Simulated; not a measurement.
(InP)n/(AlAs)m (11-20) superlattices, wurtzite type

Atoms and period relaxed at a fixed in-plane lattice; gaps on the mesh and listed points. Materials are held in the type named, stable or not.

These are PBE (plane waves to 420 eV, PAW) values and carry that method's errors. No spin–orbit coupling; PBE gaps are too small against experiment.

```json
[
 {"n/m": "2/6", "in-plane lattice": "AlAs", "period (Å)": "16.42", "PBE gap (eV)": "(withheld)"},
 {"n/m": "2/8", "in-plane lattice": "AlAs", "period (Å)": "20.48", "PBE gap (eV)": "1.47"},
 {"n/m": "5/1", "in-plane lattice": "AlAs", "period (Å)": "12.84", "PBE gap (eV)": "0.86"},
 {"n/m": "6/4", "in-plane lattice": "AlAs", "period (Å)": "21.09", "PBE gap (eV)": "1.05"}
]
```

**Question.** Fill in the missing entries.

**Answer.** 
- 2/6, PBE gap (eV): 1.44
